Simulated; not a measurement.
A structure of GaS on MoTe2 (MoTe2 trigonal-prismatic (1H); the planes next to the gap being Te below and S above; layers strained to one cell) off equilibrium:

```yaml
crystal:
  lattice:
    - [3.50361, 0.00000, 0.00000]
    - [-1.75181, 3.03422, 0.00000]
    - [0.00000, 0.00000, 29.36000]
  atoms:
    - { symbol: Te, position: [0.66667, 0.33333, 0.30654] }
    - { symbol: Mo, position: [0.33333, 0.66667, 0.36819] }
    - { symbol: Te, position: [0.66667, 0.33333, 0.42984] }
    - { symbol: S, position: [0.33333, 0.66667, 0.53542] }
    - { symbol: Ga, position: [0.66667, 0.33333, 0.57255] }
    - { symbol: Ga, position: [0.66667, 0.33333, 0.65634] }
    - { symbol: S, position: [0.33333, 0.66667, 0.69346] }
```

Computed with PBE (plane waves to 420 eV, PAW). No spin–orbit coupling; the runs are not spin-polarised. Its k-point mesh 9×9×1, Fermi–Dirac width 0.01 eV. A dipole correction is on.

Task: What forces act on the atoms (eV/Å, in the order given)?

Result: 
| atom | Fx | Fy | Fz |
|---|---|---|---|
| Te1 | 0.000 | 0.000 | -0.234 |
| Mo2 | 0.000 | 0.000 | -0.050 |
| Te3 | 0.000 | 0.000 | 0.019 |
| S4 | 0.000 | 0.000 | -0.347 |
| Ga5 | 0.000 | 0.000 | 0.525 |
| Ga6 | 0.000 | 0.000 | -0.428 |
| S7 | 0.000 | 0.000 | 0.515 |
